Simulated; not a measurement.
For rock-salt LuN, revPBE (PAW) gives:

| Item | Result |
|---|---|
| lattice constant a | 4.791 Å |
| cohesive energy | 6.07 eV/atom |

**Question.** What does HSE06 (PAW) give for the same quantities?

**Answer.** 
- lattice constant a: 4.757 Å (falls by 0.7 %)
- cohesive energy: 6.34 eV/atom (grows by 0.27 eV/atom)

Changes are worked out from the printed values.

Unless a cell is named, each level is at its own relaxed cell (revPBE 13.75, HSE06 13.45 Å³/atom).

Levels without +SOC leave out spin–orbit coupling, which shifts energies and cells of such heavy elements.

The program's density-functional and Hartree–Fock values are scalar-relativistic unless marked +SOC, with PAW data made under PBE.
